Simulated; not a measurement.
Defect calculation: C on the O site in monoclinic ZrO2

Method: PBE, PAW (plane waves to 420 eV). The supercell holds 96 host sites (2×2×2 repeats of the unit cell), with a 2×2×2 shifted k-point sampling for the final energies. Site at the start: the O(2,4-fold) site. Energies of charged states are corrected for periodic images (point charge plus alignment at distant sites). Dielectric constants: PBE linear response of the host. A cell of this size leaves errors of a few tenths of an eV.  Spin–orbit coupling is left out. Each state is the lowest found from its start.

Formation energies E_f are given with the Fermi level at the valence-band maximum. Chemical conditions: O-rich (Δμ(O) = 0.00 eV, Δμ(C) = -4.05 eV, bounded by CO2 (Pa-3); only phases computed here count, gases as isolated molecules at 0 K); Zr-rich (Δμ(O) = -5.13 eV, Δμ(C) = -1.72 eV, bounded by ZrC (Fm-3m); only phases computed here count, gases as isolated molecules at 0 K). Reference phases: C: graphite, O: O2 molecule in a box.

```csv
charge,moment (μB),point group,largest move off a lattice site (Å),image correction with alignment (eV),"E_f, O-rich (eV)","E_f, Zr-rich (eV)",above the lowest spin state (eV)
+1,3.0,C1,0.18,0.08,12.16,4.69,0.00
0,2.0,C1,0.12,0.00,13.15,5.69,0.00
0†,not spin-polarised,–,0.84,0.00,13.30,5.84,0.15
−1,1.0,C1,0.10,0.08,14.56,7.09,0.00
−2,not spin-polarised,C1,0.13,0.30,16.20,8.74,0.00
```

† Higher in energy than the state with 2 μB, and its relaxation isn't settled.

Point groups are those of the whole cell at tolerances of 0.03 and 0.1 Å ("near" where only the looser one holds); none is given for unsettled states.

Starting moments that weren't kept: charge +1 began with 1 μB and ended with 3.0.

Transition levels above the valence-band maximum: ε(+1/0) = 1.00 eV; ε(0/−1) = 1.40 eV; ε(−1/−2) = 1.64 eV. Only charges from −2 to +1 were run, so a level between +2 and +1 nearer the valence band isn't ruled out. On the lower envelope of the bound states that were run, inside the gap: (+1/0) at 1.00 eV; (0/−1) at 1.40 eV; (−1/−2) at 1.64 eV.

Flagged in the runs: a host whose relaxation on this sampling wasn't shown to rest, a strain field that reaches the edge of the cell.

All states together cost about 6 core-hours (a rough figure).
